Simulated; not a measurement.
## Li interstitial (graphite host)

Computed with PBE-D3(BJ), PAW (plane waves to 420 eV). Cell and caveats: 64-site cell; 3×3×4 Γ-centred k-points; start: void with 7C nearest; cell held at pristine AB-stacked graphite's lattice, so the layers could not move apart as a whole; finite-size and k-mesh errors of tenths of an eV, so the sign of E_f is not settled; relaxed from one start, so a lower configuration may exist.

Neighbours after relaxation, in Å: of the Li atom: C 2.01, C 2.19, C 2.19, C 2.19, C 2.19, C 2.19, C 2.19.

Formation energies E_f are those of the neutral cell. Chemical conditions: host crystal and elements as references (Δμ(Li) = 0.00 eV; Li taken from its element, since no compound that bounds it was computed at this level; only phases computed here count, gases as isolated molecules at 0 K). Reference phases: Li: bcc Li.

The name describes the start; the neighbours show where the atoms ended.

```csv
charge,moment (μB),point group,largest move off a lattice site (Å),"E_f, host crystal and elements as references (eV)"
0,not spin-polarised,C3v,0.18,0.01
```

Point groups are those of the whole cell at tolerances of 0.03 and 0.1 Å ("near" where only the looser one holds); none is given for unsettled states.
